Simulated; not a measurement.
Results of r²SCAN+rVV10 (plane waves, PAW) for GeS2 (I-42d, No. 122, 6 atoms in the cell; start mp-7582).

Settings: plane-wave cutoff 560 eV, 8×8×8 k mesh, Fermi–Dirac smearing 0.01 eV, scalar-relativistic PAW data made under PBE.

Cell (relaxed at this level):

```xyz
6
Lattice="-2.7732 2.7732 4.5462 2.7732 -2.7732 4.5462 2.7732 2.7732 -4.5462" Properties=species:S:1:pos:R:3 pbc="T T T"
Ge     0.0000     0.0000     0.0000
Ge     0.0000     2.7732     2.2731
S      1.3866     1.4556     3.4097
S      1.4556    -1.3866     5.6828
S      1.3866     1.3176    -1.1366
S      1.3176     4.1598     1.1366
```

**Question.** Estimate the band gap and direct gap at Γ that the calculation returns.

**Answer.** 
- band gap: 2.82 eV (on the SCF k mesh)
- direct gap at Γ: 3.15 eV

Note: the relaxation could not lower the start's symmetry, so the cell can be a saddle point above a distorted one.

Spin–orbit coupling is not included.

The computed numbers hold no vibrational or temperature effects.

A start named mp-… is a Materials Project structure, which need not be a measured phase.
